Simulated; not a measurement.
Consider a (001) superlattice of 4 unit cells of BaTiO3 and 4 of CaTiO3 (both in the cubic perovskite type), in-plane lattice that of BaTiO3; the cell holds Ba4O24Ti8Ca4 (BaTiO3 and CaTiO3 held in this type, which need not be the stable form; untilted and non-polar, as the cell's symmetry holds it, where a distortion can lie lower). Offsets are the edge of CaTiO3 less that of BaTiO3.

Methods: PBE (plane waves to 420 eV, PAW); HSE06 (plane waves to 420 eV, PAW). Geometries and values that name no level are of the first. No spin–orbit coupling; the runs are not spin-polarised; PBE gaps are too small against experiment. Its k-point mesh 6×6×1, Fermi–Dirac width 0.01 eV. HSE06 ran on meshes of its own (5×5×5); its edges and gaps are taken over the mesh and over extra points off it, mostly where PBE has its edges.

**Question.** Predict its period, gap and band alignment.

**Answer.** The period is 31.30 Å and the in-plane lattice vector is 4.019 Å. The strain of bulk CaTiO3 held on this lattice, in plane and along the normal is +3.53 %, then -1.83 % and the PBE gap of the superlattice over the mesh and listed points off it is 1.67 eV. The valence offset, CaTiO3 less BaTiO3 (PBE) is +0.19 eV and the valence offset, CaTiO3 less BaTiO3 (HSE06 edges on the PBE line-up) is +0.23 eV. The conduction offset, CaTiO3 less BaTiO3 (HSE06 edges on the PBE line-up) is +0.27 eV and the alignment (HSE06 edges on the PBE line-up) is type II (staggered).
